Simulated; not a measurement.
Short convergence ladders for a (001) slab of BaSi2 (cut from a parent of space group no. 164; 6 atoms in the cell)

```xyz
6
Lattice="4.0417 0.0000 0.0000 -2.0209 3.5002 0.0000 0.0000 0.0000 24.0727" Properties=species:S:1:pos:R:3 pbc="T T T"
Ba     0.0000     0.0000     9.3453
Si     2.0209     1.1667     7.0000
Si     0.0000     2.3335    11.6906
Ba     0.0000     0.0000    14.7274
Si     2.0209     1.1667    12.3821
Si     0.0000     2.3335    17.0727
```

Base method: PBEsol, default PAW files made with PBE (plane waves).

Base settings: basis.ecutwfc = 420 eV; kpoints.mp_grid.grid = 9 9 1; hamiltonian.xc = pbesol; hamiltonian.pseudopotentials = {kind: paw} (the program's default PAW files); scf.occupations.method = gaussian; scf.occupations.width = 0.1 eV.

The count of work is k-points × plane waves × bands × iterations; it is no time. Core times come from one kind of shared machine, to one figure; runs under 30 s give none.

**The vacuum**

The mesh stays at the base's, so the ladder's end is converged at best in this setting alone.

Only quantities that move along the ladder and can be compared are tabulated.

| vacuum between outermost atoms (Å) | free energy less the last step's (meV/atom) | largest difference of a force vector from the last step's (eV/Å) | count of work / last |
|---|---|---|---|
| 3.0 | -115.48 | 1.283 | 0.33 |
| 4.0 | -24.24 | 0.309 | 0.40 |
| 5.0 | -3.53 | 0.044 | 0.43 |
| 6.0 | -0.46 | 0.006 | 0.40 |
| 7.0 | -0.08 | 0.002 | 0.43 |
| 8.0 | -0.01 | 0.001 | 0.45 |
| 10.0 | 0.00 | 0.000 | 0.50 |
| 12.0 | 0.00 | 0.000 | 0.63 |
| 14.0 | 0.00 | 0.000 | 0.60 |
| 17.0 | 0.00 | 0.000 | 0.68 |
| 20.0 | 0.00 | 0.000 | 0.86 |
| 25.0 | 0.00 | 0.000 | 0.88 |
| 30.0 | 0.00 | 0.000 | 1.0 |

Smallest vacuum between outermost atoms (Å) that holds the free energy within 5 meV/atom of the last step, with all finer ones: 5.0, at 0.43 of the last step's count of work; the step before is off by 24 meV/atom.

Smallest vacuum between outermost atoms (Å) that holds the forces within 0.01 eV/Å of the last step, with all finer ones: 6.0, at 0.40 of the last step's count of work; the step before is off by 0.044 eV/Å.

**The plane-wave cutoff**

The mesh stays at the base's, so the ladder's end is converged at best in this setting alone.

Only quantities that move along the ladder and can be compared are tabulated.

```csv
basis.ecutwfc,free energy less the last step's (meV/atom),largest difference of a force vector from the last step's (eV/Å),count of work / last
210 eV,193.13,0.042,0.12
250 eV,64.37,0.012,0.18
295 eV,17.76,0.002,0.21
355 eV,2.51,0.002,0.27
420 eV,0.22,0.000,0.35
505 eV,0.08,0.000,0.46
630 eV,0.01,0.000,0.64
840 eV,0.00,0.000,1.0
```

Coarsest basis.ecutwfc that holds the forces within 0.005 eV/Å of the last step, with all finer ones: 295 eV, at 0.21 of the last step's count of work; the step before is off by 0.012 eV/Å.

Coarsest basis.ecutwfc that holds the free energy within 5 meV/atom of the last step, with all finer ones: 355 eV, at 0.27 of the last step's count of work; the step before is off by 18 meV/atom.

**The depth of the relaxed slab**

On a (001) slab of BaSi2 (cut from a parent of space group no. 164; 3 atoms in the cell), and deeper slabs. The cut runs through a buckled Si layer and leaves half of it on each face, so the surface energy includes broken Si–Si bonds; it isn't that of a cut between whole Si layers.

In this ladder: relax = atoms; relax.f_tol = 0.02 eV/Å.

Surface energy = (E_slab − N e_bulk)/2A, with e_bulk from the bulk crystal on its finest mesh (394 k-points); errors per atom of slab and bulk, whose meshes differ, grow with N.

The mesh stays at the base's, so the ladder's end is converged at best in this setting alone.

Only quantities that move along the ladder and can be compared are tabulated.

| atoms | surface energy (J/m²) | relaxation steps | core time / last (rough) |
|---|---|---|---|
| 3 | 3.236 | 2 | – |
| 9 | 3.333 | 5 | 0.3 |
| 12 | 3.317 | 5 | 0.6 |
| 15 | 3.307 | 6 | 1 |

State of the surface energy at the end of the ladder: still drifting one way, by 0.027 J/m² over the last two steps, so the last step is no safe reference.

On the base run: the starting cell comes from a database of computed structures (which also holds hypothetical and non-ambient phases and stackings), without a prior relaxation at this level. The slab is cut from that crystal, and its faces are unrelaxed. Its lattice was rescaled by up to half a per cent. Spin polarisation is off, though cut faces can carry moments; the slab shows no gap.

Left out of this page: 1 run of the series outside the window shown, repeating another row's setting, or not comparable.

Keys are those of the program.
